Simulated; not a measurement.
Starting structure for Cl on the 1x1 (100) surface of beta Ga2O3 (cut with top plane Ga + 2 O), one in a 1x1 cell, started at the site 'hollow Ga-O-O over Ga at depth 3.2 Å'.

Host crystal: beta Ga2O3, with a band gap (PBE, scalar-relativistic without spin-orbit coupling).

```yaml
crystal:
  lattice:
    - [3.08342, 0.00000, 0.00000]
    - [0.00000, 5.87726, 0.00000]
    - [0.00000, 0.00000, 29.50000]
  atoms:
    - { symbol: O, position: [0.50000, 0.71473, 0.32740] }
    - { symbol: O, position: [0.50000, 0.28361, 0.32800] }
    - { symbol: Ga, position: [0.00000, 0.49961, 0.33711] }
    - { symbol: Ga, position: [0.50000, 0.99844, 0.35756] }
    - { symbol: O, position: [0.00000, 0.99641, 0.39383] }
    - { symbol: O, position: [0.00000, 0.50340, 0.40229] }
    - { symbol: Ga, position: [0.50000, 0.49755, 0.43713] }
    - { symbol: Ga, position: [0.00000, 0.01015, 0.46104] }
    - { symbol: O, position: [0.50000, 0.21809, 0.46594] }
    - { symbol: O, position: [0.50000, 0.77578, 0.46860] }
    - { symbol: O, position: [0.00000, 0.97675, 0.53140] }
    - { symbol: O, position: [0.00000, 0.53445, 0.53406] }
    - { symbol: Ga, position: [0.50000, 0.74239, 0.53896] }
    - { symbol: Ga, position: [0.00000, 0.25499, 0.56287] }
    - { symbol: O, position: [0.50000, 0.24913, 0.59771] }
    - { symbol: O, position: [0.50000, 0.75613, 0.60617] }
    - { symbol: Ga, position: [0.00000, 0.75409, 0.64244] }
    - { symbol: Ga, position: [0.50000, 0.25292, 0.66289] }
    - { symbol: O, position: [0.00000, 0.46892, 0.67200] }
    - { symbol: O, position: [0.00000, 0.03780, 0.67260] }
    - { symbol: Cl, position: [0.08118, 0.25336, 0.72751] }
```

Computed with PBE (plane waves to 420 eV, PAW).

Model: 21-atom slab, 10.2 Å thick at the start under the adsorbate (thin: gaps and levels are the slab's own), 6x4x1 mesh, Fermi-Dirac 0.01 eV, dipole correction, 10 atoms held, the rest relaxed; no symmetry held; spin-polarised, no spin-orbit, no U, no dispersion correction. Held atoms (counted from 1): 1, 2, 3, 4, 5, 6, 7, 8, 9, 10.

Question: Which atoms move most when this structure relaxes, how far, and what energy is gained?

Answer: the energy falls by 2.82 eV. The run ends with a moment of 0.7 μB a cell, a value that depends on the mesh. At the end it is bonded to Ga. In PBE it is, or lies within 0.03 eV of, the lowest of the starts that converged. Moves over a fifth of the largest (Å, atoms counted from 1):

```csv
atom,Δx,Δy,Δz
Cl21,1.30,0.04,0.73
```

Path of the relaxation:

```csv
step,E − E_final (eV),largest force component (eV/Å)
1,2.823,7.327
3,0.713,1.674
4,0.408,0.591
6,0.162,0.366
8,0.045,0.178
10,0.004,0.105
11,0.002,0.034
13,0.000,0.016
```
